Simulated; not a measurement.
Junctions of CsPbCl3 and CsPbBr3 (001), cubic perovskite type (CsPbCl3 and CsPbBr3 held in this type, which need not be the stable form; untilted, as the cell's symmetry holds it, where a distortion can lie lower; ending in P4mm with a mean c/a that changes with the strain, 0.98 at -1%, so no longer cubic), 4/4 superlattices on the lattice of CsPbBr3 with an added in-plane strain; offsets are CsPbBr3 less CsPbCl3, HSE06 edges on the PBE line-up. Strains without a usable line-up are left out.

Values marked by level come from PBE (plane waves to 420 eV, PAW); HSE06 (plane waves to 420 eV, PAW). Geometries and values that name no level are of the first. No spin–orbit coupling; with elements this heavy it can move edges by tenths of an eV. HSE06 ran on meshes of its own (4×4×4, 4×4×3, 3×3×4); its edges and gaps are taken over the mesh and over extra points off it, mostly where PBE has its edges.

```csv
lattice,added strain (%),valence offset (eV)
CsPbBr3,-3,0.62
CsPbBr3,-2,0.62
CsPbBr3,-1,0.59
CsPbBr3,0,0.56
CsPbBr3,2,withheld
CsPbBr3,3,0.51
```

Problem. Fit y = a + b x to the rows shown by least squares, with x the second column and y the third, and predict the withheld row.

Solution. The fit gives a = 0.568 and b = -0.0198, with a root-mean-square miss of 0.007 on the rows shown. At x = 2 it predicts 0.53; the run gives 0.53, a miss of 0.00.
